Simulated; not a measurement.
# SrCoO3, pressure series

Start from SrCoO3 in the cubic perovskite structure (space group Pm-3m, No. 221; ferromagnetic).

```xyz
5
Lattice="3.7694 0.0000 0.0000 0.0000 3.7694 0.0000 0.0000 0.0000 3.7694" Properties=species:S:1:pos:R:3 pbc="T T T"
Sr     1.8847     1.8847     1.8847
Co     0.0000     0.0000     0.0000
O      0.0000     0.0000     1.8847
O      1.8847     0.0000     0.0000
O      0.0000     1.8847     0.0000
```

Cell and atoms are relaxed at each pressure.

All numbers come from PBEsol (PAW; 420 eV plane waves; no spin-orbit coupling).

Notes on the quantities. enthalpy: H = E + PV relative to the base's energy.

```json
[
 {"case": "base", "enthalpy": "–", "density": "6.03 g/cm³"},
 {"case": "pressure −2 GPa", "enthalpy": "-0.13 eV/atom", "density": "5.96 g/cm³"},
 {"case": "pressure −1 GPa", "enthalpy": "-0.07 eV/atom", "density": "6.00 g/cm³"},
 {"case": "pressure 0.3 GPa", "enthalpy": "+0.02 eV/atom", "density": "6.04 g/cm³"},
 {"case": "pressure 0.7 GPa", "enthalpy": "+0.05 eV/atom", "density": "6.06 g/cm³"},
 {"case": "pressure 1.5 GPa", "enthalpy": "+0.10 eV/atom", "density": "?"},
 {"case": "pressure 3 GPa", "enthalpy": "+0.20 eV/atom", "density": "6.13 g/cm³"},
 {"case": "pressure 5 GPa", "enthalpy": "+0.33 eV/atom", "density": "?"},
 {"case": "pressure 7.5 GPa", "enthalpy": "+0.49 eV/atom", "density": "?"},
 {"case": "pressure 10 GPa", "enthalpy": "+0.65 eV/atom", "density": "6.35 g/cm³"}
]
```

### Question
Fill in the withheld entries from the trend.

### Answer

- pressure 1.5 GPa, density: 6.08 g/cm³
- pressure 5 GPa, density: 6.20 g/cm³
- pressure 7.5 GPa, density: 6.27 g/cm³

Load acts through the strain it causes; cell and atoms are relaxed under it. Whether these cells are dynamically stable was not tested. Competing high-pressure phases were not computed. No Hubbard U is applied and the magnetic state is the run's own (SrCoO3 ferromagnetic); small cells can't hold the antiferromagnetic order that many such compounds have, so gaps and moments can be off. Many cubic perovskites are stable only at high temperature; tilts and polar distortions were not tested.
